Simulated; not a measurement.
Defect: interstitial Cu in rock-salt ZrN, neutral cell. Calculation: PBE, PAW (plane waves to 420 eV).

Settings: 64 host sites, the relaxed PBE lattice, a 3×3×3 k-point mesh shifted by half a step, smearing 0.10 eV, spin-restricted, no image-charge correction. Energies are static. Sites that were not tried may lie lower.

Barriers: single points on a 4×4×4 k-point mesh shifted by half a step at the bands' geometries (they differ from the bands' own by up to 0.07 eV, and are uncertain by about as much).

Relaxed starting cell (atoms counted from 1):

```yaml
crystal:
  lattice:
    - [9.18939, 0.00000, 0.00000]
    - [0.00000, 9.18939, 0.00000]
    - [0.00000, 0.00000, 9.18939]
  atoms:
    - { symbol: Zr, position: [0.97912, 0.97910, 0.97990] }
    - { symbol: Zr, position: [0.00015, 0.00011, 0.50251] }
    - { symbol: Zr, position: [0.00014, 0.50171, 0.00088] }
    - { symbol: Zr, position: [0.99966, 0.50304, 0.50383] }
    - { symbol: Zr, position: [0.50175, 0.00009, 0.00088] }
    - { symbol: Zr, position: [0.50307, 0.99962, 0.50383] }
    - { symbol: Zr, position: [0.50308, 0.50305, 0.00039] }
    - { symbol: Zr, position: [0.50012, 0.50007, 0.50087] }
    - { symbol: N, position: [0.25238, 0.99811, 0.99893] }
    - { symbol: N, position: [0.25153, 0.99897, 0.50652] }
    - { symbol: N, position: [0.25155, 0.50574, 0.99977] }
    - { symbol: N, position: [0.25014, 0.49892, 0.49969] }
    - { symbol: N, position: [0.74480, 0.99900, 0.99977] }
    - { symbol: N, position: [0.75160, 0.00036, 0.49973] }
    - { symbol: N, position: [0.75161, 0.49894, 0.00115] }
    - { symbol: N, position: [0.74838, 0.50213, 0.50292] }
    - { symbol: Zr, position: [0.97909, 0.27137, 0.27217] }
    - { symbol: Zr, position: [0.00016, 0.25039, 0.74954] }
    - { symbol: Zr, position: [0.00015, 0.74875, 0.25117] }
    - { symbol: Zr, position: [0.99968, 0.74744, 0.74822] }
    - { symbol: Zr, position: [0.50178, 0.25037, 0.25116] }
    - { symbol: Zr, position: [0.50311, 0.25086, 0.74818] }
    - { symbol: Zr, position: [0.50311, 0.74742, 0.25165] }
    - { symbol: Zr, position: [0.50014, 0.75039, 0.75117] }
    - { symbol: N, position: [0.25239, 0.25236, 0.25313] }
    - { symbol: N, position: [0.25153, 0.25149, 0.74554] }
    - { symbol: N, position: [0.25151, 0.74475, 0.25227] }
    - { symbol: N, position: [0.25013, 0.75154, 0.75234] }
    - { symbol: N, position: [0.74479, 0.25148, 0.25227] }
    - { symbol: N, position: [0.75159, 0.25010, 0.75233] }
    - { symbol: N, position: [0.75158, 0.75153, 0.25089] }
    - { symbol: N, position: [0.74837, 0.74832, 0.74912] }
    - { symbol: Zr, position: [0.27143, 0.97905, 0.27220] }
    - { symbol: Zr, position: [0.25045, 0.00010, 0.74954] }
    - { symbol: Zr, position: [0.25043, 0.50172, 0.25116] }
    - { symbol: Zr, position: [0.25092, 0.50306, 0.74819] }
    - { symbol: Zr, position: [0.74881, 0.00009, 0.25117] }
    - { symbol: Zr, position: [0.74749, 0.99961, 0.74823] }
    - { symbol: Zr, position: [0.74748, 0.50304, 0.25163] }
    - { symbol: Zr, position: [0.75044, 0.50009, 0.75117] }
    - { symbol: N, position: [0.99820, 0.99814, 0.25309] }
    - { symbol: N, position: [0.99904, 0.99898, 0.74557] }
    - { symbol: N, position: [0.99902, 0.50568, 0.25225] }
    - { symbol: N, position: [0.00043, 0.49893, 0.75231] }
    - { symbol: N, position: [0.50574, 0.99898, 0.25227] }
    - { symbol: N, position: [0.49898, 0.00038, 0.75233] }
    - { symbol: N, position: [0.49898, 0.49893, 0.25086] }
    - { symbol: N, position: [0.50219, 0.50215, 0.74911] }
    - { symbol: Zr, position: [0.27147, 0.27144, 0.97983] }
    - { symbol: Zr, position: [0.25044, 0.25038, 0.50249] }
    - { symbol: Zr, position: [0.25044, 0.74876, 0.00087] }
    - { symbol: Zr, position: [0.25091, 0.74744, 0.50383] }
    - { symbol: Zr, position: [0.74880, 0.25038, 0.00086] }
    - { symbol: Zr, position: [0.74747, 0.25085, 0.50382] }
    - { symbol: Zr, position: [0.74747, 0.74743, 0.00039] }
    - { symbol: Zr, position: [0.75044, 0.75039, 0.50085] }
    - { symbol: N, position: [0.99819, 0.25231, 0.99893] }
    - { symbol: N, position: [0.99903, 0.25148, 0.50647] }
    - { symbol: N, position: [0.99905, 0.74479, 0.99976] }
    - { symbol: N, position: [0.00043, 0.75153, 0.49972] }
    - { symbol: N, position: [0.50576, 0.25150, 0.99977] }
    - { symbol: N, position: [0.49898, 0.25009, 0.49970] }
    - { symbol: N, position: [0.49899, 0.75156, 0.00117] }
    - { symbol: N, position: [0.50220, 0.74833, 0.50293] }
    - { symbol: Cu, position: [0.12537, 0.12530, 0.12602] }
```

End state 1 differs by these moves (Å; atoms that move under 0.08 Å are left out):

```json
[
 {"atom": "1", "element": "Zr", "Δx": "0.19", "Δy": "0.18", "Δz": "0.19"},
 {"atom": "3", "element": "Zr", "Δx": "-0.19", "Δy": "0.18", "Δz": "-0.19"},
 {"atom": "17", "element": "Zr", "Δx": "0.00", "Δy": "-0.39", "Δz": "0.00"},
 {"atom": "27", "element": "N", "Δx": "0.00", "Δy": "0.10", "Δz": "0.00"},
 {"atom": "33", "element": "Zr", "Δx": "-0.19", "Δy": "0.18", "Δz": "-0.19"},
 {"atom": "35", "element": "Zr", "Δx": "0.19", "Δy": "0.18", "Δz": "0.19"},
 {"atom": "49", "element": "Zr", "Δx": "0.00", "Δy": "-0.39", "Δz": "0.00"},
 {"atom": "59", "element": "N", "Δx": "0.00", "Δy": "0.10", "Δz": "0.00"},
 {"atom": "65", "element": "Cu", "Δx": "0.00", "Δy": "2.30", "Δz": "0.00"}
]
```

### Question
Give the forward and backward barriers to end state 1 at the level PBE, PAW.

### Answer
forward 0.90 eV, backward 0.90 eV; at the saddle point atom 65 has neighbours 2 N at 1.80; 2 Zr at 2.19 Å. The saddle point's order was not checked, and it lies on a symmetry element of the cell, where a band can be held.
